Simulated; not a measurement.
**What ↑↓ start, q = (1/2, 1/2, 1/2), 16 atoms does to VCu3S4**

The reference is VCu₃S₄ (space group P-43m, No. 215; a = 5.318 Å).

Modification: the moments start antiparallel in the pattern ↑↓ in a 16-atom cell (cell doubled with q = (1/2, 1/2, 1/2) in the reciprocal basis of the base), and the cell is relaxed again.

Method: plane-wave PAW DFT at the PBEsol level (unnamed code 420 eV), no spin-orbit coupling, earlier PAW set. k-mesh 6×6×6 (Γ-centred); smearing 0.05 eV (Fermi–Dirac).

Volume per atom: 18.79 Å³ (base 18.79 Å³)
Lattice parameter a: 5.318 Å (base 5.318 Å)
Space group (of the atoms, moments ignored): P-43m (No. 215) (base P-43m (No. 215))
Shortest interatomic distance: 2.202 Å (base 2.202 Å)
Energy relative to the base (σ→0): 0 meV/atom
Band gap: 1.05 eV (base 1.05 eV)
Gap character (in this cell's own zone, which can be folded): indirect, R → X (base indirect, R → X)

Final structure:

```
CELL_PARAMETERS angstrom
      5.31750     0.00000     0.00000
      0.00000     5.31750     0.00000
      0.00000     0.00000     5.31750
ATOMIC_POSITIONS crystal
  V  0.00000 0.00000 0.00000
  Cu 0.00000 0.50000 0.00000
  Cu 0.50000 0.00000 0.00000
  Cu 0.00000 0.00000 0.50000
  S  0.76097 0.23903 0.76097
  S  0.23903 0.23903 0.23903
  S  0.23903 0.76097 0.76097
  S  0.76097 0.76097 0.23903
```

Stability against distortions was not tested. Starting moments died away, wholly or in part, for ↑↓ start, q = (1/2, 1/2, 1/2), 16 atoms and the base; another magnetic solution may exist. All final runs are without spin polarisation.
